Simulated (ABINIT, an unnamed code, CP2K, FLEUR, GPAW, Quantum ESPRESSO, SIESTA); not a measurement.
# Code comparison for SrP₂Os₂ (I4/mmm, 5 atoms in the cell)

Self-consistent single point, at a second geometry (lattice scaled by 0.98). First geometry:

```
Sr(POs)2
1.0
   -2.02943     2.02943     5.69928
    2.02943    -2.02943     5.69928
    2.02943     2.02943    -5.69928
Sr P Os
1 2 2
Cartesian
  0.00000   0.00000   0.00000
  0.00000   0.00000   3.98779
  0.00000   0.00000   7.41077
  0.00000   2.02943   2.84964
  2.02943   0.00000   2.84964
```

Shared settings, as the unnamed code writes them: kpoints.mp_grid.grid = 7 7 7; scf.occupations.method = fermi_dirac; scf.occupations.width = 0.1 eV. Potentials and cutoffs stand in the table.

```json
[
 {"code": "ABINIT", "model": "PBEsol, norm-conserving pseudopotentials (PseudoDojo nc-sr-04 PBEsol standard)", "ΔF from the first geometry (meV/atom)": "18.4", "pressure (GPa)": "8.31", "largest force (eV/Å)": "1.270", "cutoff": "37 Ha"},
 {"code": "FLEUR", "model": "PBEsol, all-electron FLAPW (FLEUR), scalar-relativistic valence", "ΔF from the first geometry (meV/atom)": "21.4", "pressure (GPa)": "–", "largest force (eV/Å)": "1.344", "cutoff": "Kmax 4.1 1/bohr"},
 {"code": "GPAW", "model": "PBEsol, GPAW PAW datasets PBEsol (made by gpaw-setup)", "ΔF from the first geometry (meV/atom)": "19.1", "pressure (GPa)": "8.37", "largest force (eV/Å)": "1.284", "cutoff": "550 eV"},
 {"code": "SIESTA", "model": "GGA PBEsol, numerical atomic orbitals DZP, PseudoDojo PBEsol standard norm-conserving potentials (rewritten from UPF to PSML)", "ΔF from the first geometry (meV/atom)": "46.6", "pressure (GPa)": "12.86", "largest force (eV/Å)": "1.790", "cutoff": "grid 300 Ry"},
 {"code": "CP2K", "model": "PBEsol, GPW, DZVP-MOLOPT-SR-GTH basis, GTH-PBE potentials (GTH_POTENTIALS)", "ΔF from the first geometry (meV/atom)": "24.5", "pressure (GPa)": "9.36", "largest force (eV/Å)": "1.374", "cutoff": "grid 500 Ry"},
 {"code": "unnamed code", "model": "PBEsol, PAW files made with PBE", "ΔF from the first geometry (meV/atom)": "19.2", "pressure (GPa)": "8.41", "largest force (eV/Å)": "1.284", "cutoff": "420 eV"},
 {"code": "Quantum ESPRESSO", "model": "PBEsol, PseudoDojo standard norm-conserving (PBESOL) pseudopotentials", "ΔF from the first geometry (meV/atom)": "18.4", "pressure (GPa)": "8.31", "largest force (eV/Å)": "1.270", "cutoff": "75 Ry"}
]
```

A dash marks a value that a program does not give, or that is left out as unsure.

On the unnamed code's run: spin-orbit coupling is off. Spin polarisation is off.

The spread over the programs that give each value: ΔF from the first geometry within 28.2 meV/atom; pressure within 4.55 GPa; largest force within 0.520 eV/Å.

SIESTA and CP2K use small atom-centred bases, whose incompleteness enters pressures, forces and empty levels differently from a plane-wave cutoff. FLEUR treats all electrons, but the usual bases taken here (sphere radii, linearisation, local orbitals, empty states) were not tested for convergence, so the values are no reference for the others. The unnamed code's pressure is given at a fixed set of plane waves, as the other plane-wave codes print theirs; with its correction for the finite basis it is 8.47 GPa. In the pressure, SIESTA (by 4.52) and CP2K (by 1.02) lie more than 1 GPa from the median of the plane-wave programs. In the force vectors, SIESTA (by 0.513) and CP2K (by 0.097) lie more than 0.08 eV/Å from the median of the plane-wave programs.

The starting cell comes from a database of computed structures (which also holds hypothetical and non-ambient phases and stackings), without a prior relaxation at this level. For this run, on top of that: lattice scaled by 0.98.

Keys are those of the unnamed code.
